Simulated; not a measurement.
A structure of (Si)2/(Ge)4 zinc blende (110) superlattice on Si off equilibrium:

```yaml
crystal:
  lattice:
    - [3.86904, 0.00000, 0.00000]
    - [0.00000, 5.46735, 0.00000]
    - [0.00000, 0.00000, 12.30454]
  atoms:
    - { symbol: Si, position: [0.00000, 0.00000, 0.00000] }
    - { symbol: Si, position: [0.50000, 0.25000, 0.00000] }
    - { symbol: Si, position: [0.50000, 0.50000, 0.15722] }
    - { symbol: Si, position: [0.00000, 0.75000, 0.15722] }
    - { symbol: Ge, position: [0.00000, 0.00000, 0.32153] }
    - { symbol: Ge, position: [0.50000, 0.25000, 0.32153] }
    - { symbol: Ge, position: [0.50000, 0.50000, 0.49291] }
    - { symbol: Ge, position: [0.00000, 0.75000, 0.49291] }
    - { symbol: Ge, position: [0.00000, 0.00000, 0.66430] }
    - { symbol: Ge, position: [0.50000, 0.25000, 0.66430] }
    - { symbol: Ge, position: [0.50000, 0.50000, 0.83570] }
    - { symbol: Ge, position: [0.00000, 0.75000, 0.83570] }
```

These are PBE (plane waves to 420 eV, PAW) values and carry that method's errors. Spin–orbit coupling is left out. Its k-point mesh 8×6×3, Fermi–Dirac width 0.01 eV.

### Question
What forces act on the atoms (eV/Å, in the order given), and what is the pressure?

### Answer
```tsv
atom	Fx	Fy	Fz
Si1	0.000	0.153	-0.065
Si2	0.000	-0.153	-0.065
Si3	0.000	0.153	0.065
Si4	0.000	-0.153	0.065
Ge5	0.000	-0.958	0.060
Ge6	0.000	0.958	0.060
Ge7	0.000	-0.911	0.006
Ge8	0.000	0.911	0.006
Ge9	0.000	-0.911	-0.006
Ge10	0.000	0.911	-0.006
Ge11	0.000	-0.958	-0.060
Ge12	0.000	0.958	-0.060
```

Pressure: 3.56 GPa.
